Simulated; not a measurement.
Substrate model: Si(100) 2x1 dimer surface, one row of 4 dimers, 5 layers, bottom layer H-capped and fixed, every top atom capped by H; cell 7.7 x 15.3 Å; one H replaced by OH; about 7 Å thick over its heavy atoms, 24 atoms held; the lower dihydride is canted and the layers over it are shifted sideways by a few tenths of an Å, alike in all states. Calculation: PBE-D3(BJ) (plane waves to 420 eV, PAW). Sampling: 2x1x1 k points. The slab states were run without spin polarisation. A thicker slab, a larger cell or a denser mesh can move such energies by a tenth of an eV or more. Electronic energies at 0 K: ends relaxed, saddle points by climbing-image NEB or a search from the band's top, no zero-point energy. The saddle order is not shown. The relaxed ends are local minima reached from one prepared geometry each.

Elementary step: HF replaces a surface OH group, which leaves as water.

Start:

```
atom    x (Å)   y (Å)   z (Å)
------  -----  ------  ------
Si(7)   4.693   6.375   6.391
Si(32)  1.658   8.312   7.602
Si(34)  4.070   8.314   7.566
Si(38)  4.694  10.237   6.369
O(63)   4.706   8.241   9.155
H(64)   4.793   9.097   9.605
F(a0)   3.245   6.481  10.374
H(a1)   3.851   7.140  10.023
```

End:

```
atom    x (Å)   y (Å)  z (Å)
------  -----  ------  -----
Si(7)   4.696   6.375  6.377
Si(32)  1.655   8.306  7.580
Si(34)  4.052   8.306  7.545
Si(38)  4.704  10.247  6.401
O(63)   6.680  10.262  9.186
H(64)   7.528   9.841  9.402
F(a0)   4.606   8.269  9.103
H(a1)   6.017   9.580  9.401
```

Question: Give the geometry at the top of the path.

Answer: 
```
atom    x (Å)  y (Å)  z (Å)
------  -----  -----  -----
Si(7)    4.71   6.36   6.39
Si(32)   1.63   8.35   7.60
Si(34)   4.03   8.24   7.65
Si(38)   4.67  10.18   6.40
O(63)    5.10   8.64   9.17
H(64)    6.06   8.56   9.02
F(a0)    3.62   6.97   9.27
H(a1)    4.64   7.76   9.61
```
It lies 0.89 eV over the start.
